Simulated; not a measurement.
Relaxation of the outer planes of the (103) surface of tetragonal indium in its 1x1 cell, outermost plane spacing 1.48 Å in the ideal cut.

Calculation: PBE (plane waves to 420 eV, PAW).

Model: 8-atom slab, 10.4 Å thick at the start (thin: the spacings change right through to its middle, so the relaxations below may differ in a thicker slab), 12x7x1 mesh, Fermi-Dirac 0.1 eV, dipole correction, all atoms relaxed; held to the part of the start's symmetry that mesh and held atoms allow; no spin, no spin-orbit, no U.

| plane | atoms | bulk spacing to the next (Å) | relaxed spacing (Å) | change (%) | rumpling (Å) |
|---|---|---|---|---|---|
| 1 | In | 1.480 | 1.099 | -25.7 | 0.00 |
| 2 | In | 1.480 | 1.748 | 18.1 | 0.00 |
